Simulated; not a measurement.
Consider Sc-vacancy pair (Sc on one host Al site, one Al site vacant) in zinc-blende AlP, charge state -3. The step: one Al atom jumps into the vacancy from a nearby Al site (Sc-vacancy distance between ideal sites 3.90 → 6.75 Å); the atom moves 3.68 Å along (0.47, 0.00, -0.47) of the unit cell; the moving atom starts with neighbours P at 2.33, 2 P at 2.41, P at 2.42 Å and ends with P at 2.32, P at 2.40, 2 P at 2.42 Å. DFT values are from the program (plane-wave PAW, 420 eV unless said) in a cell of 64 host sites, spin-restricted, static, with no finite-size correction. The charge state is imposed; whether it is stable for some Fermi level was not computed. Forms of the defect that were not tried may lie lower. For the PBE band: the program found a first-order saddle point.

| Level | Forward barrier (eV) | Cost of the band or of the saddle's single point |
|---|---|---|
| CHGNet universal potential (has no charge state), its own band | 0.63 | - |
| PBE, a 2×2×2 k-point mesh shifted by half a step, band relaxed | 1.50 | about 100 core-minutes (a rough figure) |
| PBE, a 3×3×3 k-point mesh shifted by half a step, same geometries | 1.50 | around 8 core-minutes (rough) |
| r2SCAN at 500 eV, a 2×2×2 k-point mesh shifted by half a step, same geometries | ? | roughly 5 core-minutes |

**Question.** Complete the blanks.

**Answer.** 
- r2SCAN at 500 eV, a 2×2×2 k-point mesh shifted by half a step, same geometries, Forward barrier (eV): 1.69

The program is a first-principles code.
